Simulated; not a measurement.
A computed series for Sn: response to strain

The parent structure is Sn in the diamond structure (space group Fd-3m, No. 227; a = 6.566 Å). Axes: x, y, z lie along the cube axes.

Strains are applied to the cell and any free atomic positions relax; under biaxial strain the out-of-plane vector relaxes too.

Calculations: r2SCAN, no spin-orbit coupling.

Candidates:
(a) biaxial strain +0.83 %, plane normal [111], relaxed out of plane
(b) biaxial strain +2.08 %, plane normal [111], relaxed out of plane
(c) biaxial strain +1.25 %, plane normal [111], relaxed out of plane
(d) biaxial strain +0.42 %, plane normal [111], relaxed out of plane
(e) biaxial strain +1.67 %, plane normal [111], relaxed out of plane

Notes on the quantities. energy relative to the base: free energy F.

Question: Order them by energy relative to the base, lowest first.

Answer: (d) biaxial strain +0.42 %, plane normal [111], relaxed out of plane (+0.4 meV/atom), (a) biaxial strain +0.83 %, plane normal [111], relaxed out of plane (+1.4 meV/atom), (c) biaxial strain +1.25 %, plane normal [111], relaxed out of plane (+3.1 meV/atom), (e) biaxial strain +1.67 %, plane normal [111], relaxed out of plane (+5.5 meV/atom), (b) biaxial strain +2.08 %, plane normal [111], relaxed out of plane (+8.4 meV/atom)

Stability against distortions was not tested.
